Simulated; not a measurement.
Take TiAl (space group P4/mmm, No. 123; a = 2.824 Å, c = 4.075 Å; relaxed with 0.1 eV smearing) as the base. Axes: x, y, z lie along a, b, c of the conventional cell.

The values are results of PBE (plane waves to 420 eV, PAW, no spin-orbit coupling), not measurements.

For the base:

- Shortest interatomic distance = 2.824 Å

Modification: the cell is compressed by 2.00 % along x with no lateral relaxation; the atoms relax in the strained cell.

Question: What does the calculation give for the stress after the change?

Answer: The stress (xx, yy, zz, yz, xz, xy; compression positive) is (4.2, 1.2, 1.8, 0.0, 0.0, 0.0) GPa.

Question: Predict the new energy relative to the base.

Answer: The energy goes up by 4.2 meV/atom.

Question: Predict the new shortest interatomic distance.

Answer: The shortest interatomic distance drops by 0.056 Å, from 2.824 Å to 2.768 Å.

No phonon test of stability was made. All final runs are without spin polarisation.

The program is an electronic-structure code.
